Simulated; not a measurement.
Terminations of the (110) surface of bcc Nb, measured from the surface 'clean 1x1'. Atoms come from or go to: Ag: fcc Ag, I: ½ I2(g), Ir: fcc Ir, Mg: hcp Mg, Mo: bcc Mo, Nb: bcc Nb, Pb: fcc Pb, Rh: fcc Rh, Sc: hcp Sc, Zn: hcp Zn. ΔE is the energy of forming the row's surface from that one (negative: more stable at these reservoirs); the vacuum level's shift is aligned on the shared bottom. No zero-point or thermal terms. These are constructed structures in small cells; real faces may alloy, dewet or reconstruct in larger ones, and not all known structures of the face are among them. Slabs of about 11 Å with all that they carry, Fermi-Dirac smearing of 0.1 eV. Bottom of the slabs: a bare face, its two planes held. Relaxed from the named starts with such symmetry as they have, on meshes of like density; energies extrapolated to zero smearing; no spin-orbit coupling, no U. Spin-polarised runs, if any, are marked in brackets, and their order is one that fits the cell; the others ran without spin. A dash marks a value that is undefined for that row (no clear gap, or no work function of a gapped slab) or was not read reliably on its mesh.

Computed with PBE (plane waves to 420 eV, PAW).

| surface | atoms added per 1x1 | ΔE per 1x1 (eV) | shift of the vacuum level (eV) | work function (eV) |
|---|---|---|---|---|
| a layer of Ag in place of the second plane | +1 Ag, -1 Nb | ? | 0.30 | 4.79 |
| p(2x2) layer of I, one a cell, on the site that continues the host's stacking | +0.25 I | -0.67 | -0.60 | 3.89 |
| a pseudomorphic layer of Ir in the host's stacking | +1 Ir | -0.32 | 0.23 | 4.72 |
| a layer of Sc in place of the second plane | -1 Nb, +1 Sc | 0.51 | 0.21 | 4.70 |
| a pseudomorphic layer of Zn in the host's stacking | +1 Zn | -0.51 | -0.14 | 4.35 |
| a pseudomorphic layer of Rh in the host's stacking | +1 Rh | -0.57 | -0.01 | 4.48 |
| a layer of Mg in place of the second plane | +1 Mg, -1 Nb | ? | 0.37 | 4.86 |
| a cell of two sites (a+b, b-a) surface alloy, Pb on one Nb site of the top plane | -0.5 Nb, +0.5 Pb | -0.39 | -0.52 | 3.97 |
| a layer of Mo in place of the second plane | +1 Mo, -1 Nb | ? | -0.08 | 4.41 |
| one row in 3 of the top plane missing | -0.333 Nb | 0.30 | -0.74 | 3.76 |
| a pseudomorphic layer of Mo in the host's stacking | +1 Mo | ? | -0.07 | 4.42 |
| a layer of Ir in place of the second plane | +1 Ir, -1 Nb | -0.34 | -0.08 | 4.42 |

Problem. Complete the blanks.

Solution. 
- a layer of Ag in place of the second plane, ΔE per 1x1 (eV): 0.76
- a layer of Mg in place of the second plane, ΔE per 1x1 (eV): 0.72
- a layer of Mo in place of the second plane, ΔE per 1x1 (eV): -0.07
- a pseudomorphic layer of Mo in the host's stacking, ΔE per 1x1 (eV): 0.24
